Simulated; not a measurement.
Consider F vacancy in K2GeF6 (P-3m1), charge state +1. The step: one F atom jumps into the vacancy from a nearby F site (strongly reconstructed ends); the atom moves 2.93 Å along (0.13, 0.28, 0.54) of the unit cell; at the start one F stands off the lattice site; at the end one F stands off the lattice site; the moving atom starts with neighbours Ge at 1.84 Å and ends with Ge at 1.84 Å. A PBE band (plane-wave PAW, the Γ point alone, 72 host sites, 93 SCF runs with any check of the saddle's order, static, no finite-size correction) gives a forward barrier of 0.23 eV. The saddle point's order was not checked. The charge state is imposed; whether it is stable for some Fermi level was not computed. Forms of the defect that were not tried may lie lower.

Single points at the band's start and saddle point can refine it. Rough cost of one point, in units of the band's mean SCF on the same machine:

```
Level                                                     Cost of one point
--------------------------------------------------------  -----------------
PBE, a 2×2×2 k-point mesh shifted by half a step along c            about 9
HSE06, Γ point alone                                               about 20
```

**Question.** Which of these move the barrier by more than 0.1 eV, and how far does each move it?

**Answer.** Not one does. PBE, a 2×2×2 k-point mesh shifted by half a step along c: +0.01 eV; HSE06, Γ point alone: -0.05 eV. Each functional is compared with PBE at the same k-points.

The program is an electronic-structure code.
